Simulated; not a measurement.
Band offsets of GaAs less GaP at a (001) junction, both in the zinc blende type on the lattice of GaAs strained by -2 %, plain interfaces, from a 6/6 superlattice relaxed at PBE. Every level ran on that geometry; hybrids on coarser meshes.

Values marked by level come from PBE (plane waves to 420 eV, PAW); r2SCAN (plane waves to 500 eV, PAW); HSE06 (plane waves to 420 eV, PAW); HSE06 with spin-orbit coupling (plane waves to 420 eV, PAW). Geometries and values that name no level are of the first. Values not marked SOC have no spin–orbit coupling; PBE gaps are too small against experiment. Its k-point mesh 8×8×1, Fermi–Dirac width 0.01 eV. HSE06 ran on meshes of its own (bulk cells 5×5×4 without SOC and 4×4×3 with it, superlattice 4×4×1), so the step from HSE06 to HSE06+SOC holds a change of mesh as well as spin–orbit coupling; its edges and gaps are taken over the mesh and over extra points off it, mostly where PBE has its edges.

```tsv
level	valence offset (eV)	conduction offset (eV)	alignment
PBE	+0.31	-0.65	type I
r2SCAN	+0.31	-0.47	type I
HSE06 edges, PBE line-up	(withheld)	(withheld)	(withheld)
HSE06	(withheld)	(withheld)	–
HSE06+SOC	(withheld)	(withheld)	(withheld)
```

Question: Some entries are withheld; supply them.

Answer: 
- HSE06 edges, PBE line-up, valence offset (eV): +0.33
- HSE06 edges, PBE line-up, conduction offset (eV): -0.54
- HSE06 edges, PBE line-up, alignment: type I
- HSE06, valence offset (eV): +0.38
- HSE06, conduction offset (eV): -0.49
- HSE06+SOC, valence offset (eV): +0.48
- HSE06+SOC, conduction offset (eV): -0.55
- HSE06+SOC, alignment: type I

Against the last row, PBE's valence offset differs by -0.17 eV and its conduction offset by -0.10 eV (PBE less that row).
